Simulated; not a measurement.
Cu on the 1x1 (0001) surface of epsilon TaN (cut with top plane 2 Ta), one in a 1x1 cell, started at the site 'over Ta at depth 1.4 Å'

Host crystal: epsilon TaN, a metal or without a clear band gap (PBE).

Level of theory: PBE (plane waves to 420 eV, PAW).

Set-up: 21 atoms, 8.7 Å thick at the start under the adsorbate (thin: gaps and levels are the slab's own); mesh 6x6x1; 0.1 eV smearing; dipole correction on; 8 atoms held, the rest relaxed; symmetry of the start imposed; no spin, no spin-orbit, no U, no dispersion correction. At the end it is bonded to 7 Ta. In PBE this state lies 0.05 eV over the lowest of the starts that converged ('hollow Ta').

```json
{
 "adsorption energy against an atom of fcc Cu": "-0.95 eV",
 "work_function_of_the_top_face": "4.60 eV",
 "change_of_the_work_function": "0.092 eV",
 "change_of_the_step_from_the_bottom_to_the_top_vacuum_level_against_the_clean_slab": "0.096 eV",
 "energy_released_by_relaxation": "0.90 eV",
 "height of the binding atom over the mean of the host atoms within 0.3 Å of the top one": "1.028 Å",
 "nearest_host_atoms_of_the_binding_atom": "Ta at 2.46 Å, Ta at 3.19 Å, Ta at 3.19 Å",
 "largest_move_of_a_host_atom": "0.02 Å",
 "caution": "the clean host was not checked against rearrangement in a larger or rattled cell",
 "cost": "very roughly 10 core-minutes"
}
```

A negative adsorption energy means that the adsorbate is more stable on the surface than in its reference.
